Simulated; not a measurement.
Consider a 16-atom supercell of CdTe in the zinc blende structure (space group F-43m, No. 216) at its relaxed geometry.

```yaml
crystal:
  lattice:
    - [0.00000, 6.61805, 6.61805]
    - [6.61805, 0.00000, 6.61805]
    - [6.61805, 6.61805, 0.00000]
  atoms:
    - { symbol: Te, position: [0.37500, 0.37500, 0.37500] }
    - { symbol: Te, position: [0.37500, 0.37500, 0.87500] }
    - { symbol: Te, position: [0.37500, 0.87500, 0.37500] }
    - { symbol: Te, position: [0.37500, 0.87500, 0.87500] }
    - { symbol: Te, position: [0.87500, 0.37500, 0.37500] }
    - { symbol: Te, position: [0.87500, 0.37500, 0.87500] }
    - { symbol: Te, position: [0.87500, 0.87500, 0.37500] }
    - { symbol: Te, position: [0.87500, 0.87500, 0.87500] }
    - { symbol: Cd, position: [0.00000, 0.00000, 0.00000] }
    - { symbol: Cd, position: [0.00000, 0.00000, 0.50000] }
    - { symbol: Cd, position: [0.00000, 0.50000, 0.00000] }
    - { symbol: Cd, position: [0.00000, 0.50000, 0.50000] }
    - { symbol: Cd, position: [0.50000, 0.00000, 0.00000] }
    - { symbol: Cd, position: [0.50000, 0.00000, 0.50000] }
    - { symbol: Cd, position: [0.50000, 0.50000, 0.00000] }
    - { symbol: Cd, position: [0.50000, 0.50000, 0.50000] }
```

The values are results of PBE (PAW; 420 eV plane waves; no SOC), not measurements.

For the base:

```
Quantity   Result
--------  -------
Pressure  0.0 GPa
```

Now apply this change: a neutral Te interstitial (started 2.87 Å from the nearest host atom), atoms relaxed at fixed cell, starting from a slightly rattled geometry.

Q: What happens to the final site of the added atom?

A: The final site of the added atom is 3 Cd at 2.73–3.51 Å and 3 Te at 2.81–3.58 Å.

Q: What does the calculation give for the pressure after the change?

A: The pressure goes from zero to 2.3 GPa.

Q: How does this affect the largest displacement of a host atom from its site in the perfect cell?

A: The largest displacement of a host atom from its site in the perfect cell is 1.61 Å.

The cell is small, so the values are those of an ordered compound at a high defect concentration; dilute-limit values will differ. The mesh was chosen for an insulator and is coarse for the gapless case. Starting moments died away, wholly or in part, for Te interstitial (started 2.87 Å from the nearest host atom); another magnetic solution may exist. The defect cell is spin-polarised and ends with 0.0 μB.
